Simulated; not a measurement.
The starting structures come from a database of crystals and need not be the phases stable at ambient conditions.

Evanescent states of Cs₂PdCl₄ (P4/mmm, not sure to be the ambient phase, 7 atoms a cell, 37.6 Å³ an atom) along the normal of (110)

These are r2SCAN (plane waves, PAW) values and carry that method's errors.

The gap is the functional's own, uncorrected, and κ follows it; spin-orbit coupling is left out. Mid-gap values are interpolated between the computed energies.

Energies count from the valence-band top; κ is the least over a 6×4 mesh across the current.

```
E (eV)  κ (1/Å)  where
------  -------  -----
0.06      0.278  off Γ
0.17      0.361      Γ
0.28      0.404      Γ
0.39      0.431      Γ
0.49          …      Γ
0.60          …      Γ
0.71          …      Γ
0.82          …      Γ
0.94          …      Γ
1.04          …      Γ
1.16          …      Γ
1.26          …      Γ
1.38          …      Γ
1.49          …      Γ
1.59      0.299      Γ
1.71      0.266      Γ
1.81      0.221      Γ
1.93      0.155      Γ
```

**Question.** What belongs in the gaps?

**Answer.** 
- 0.49, κ (1/Å): 0.435
- 0.60, κ (1/Å): 0.439
- 0.71, κ (1/Å): 0.439
- 0.82, κ (1/Å): 0.428
- 0.94, κ (1/Å): 0.416
- 1.04, κ (1/Å): 0.402
- 1.16, κ (1/Å): 0.387
- 1.26, κ (1/Å): 0.370
- 1.38, κ (1/Å): 0.350
- 1.49, κ (1/Å): 0.327
